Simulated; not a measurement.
An input (DFT with r2SCAN, PAW potentials and a 500 eV plane-wave cutoff, no spin-orbit coupling):

Input:
```yaml
crystal:
  lattice:
    - [0, 2.829303518, 2.829303518]
    - [2.829303518, 0, 2.829303518]
    - [2.829303518, 2.829303518, 0]
  atoms:
    - { symbol: S, position: [0.75, 0.75, 0.75] }
    - { symbol: Hg, position: [0, 0, 0] }
basis: { ecutwfc: 500, ecutrho_ratio: 4, xc_grid: 4, fft_grid_basis: typed }
kpoints: { mp_grid: { grid: [10, 10, 10] } }
hamiltonian:
  xc: r2scan
  dispersion: none
  pseudopotentials: { kind: paw }
scf: { occupations: { method: fermi_dirac, width: 0.05 }, convergence: { dr2_threshold: 0.0000000002 } }
output: { forces: true, stress: true }
checkpoint: { write: state.ck, write_every: 1000 }
```

Task: Which symmetry and how many k-points will the program report, and about how many plane waves at Γ?

Result: Space group F-43m (ITA 216) with 24 operations, k-points 47 of 1000, and 1139 plane waves at Γ.

Task: And the final pressure?

Result: 11.45 GPa (compression positive).

Single points use the geometry relaxed with PBEsol. Load acts through the strain it causes; cell and atoms are relaxed under it. Whether these cells are dynamically stable was not tested. Tetrahedral semiconductors of this kind turn to denser phases somewhere between about 1 and 50 GPa; those were not computed, so compressed cells here can lie past the real transition. All final runs are without spin polarisation. The cell was made from HgS in the zinc blende structure (space group F-43m, No. 216) by this change: pressure 9 GPa.
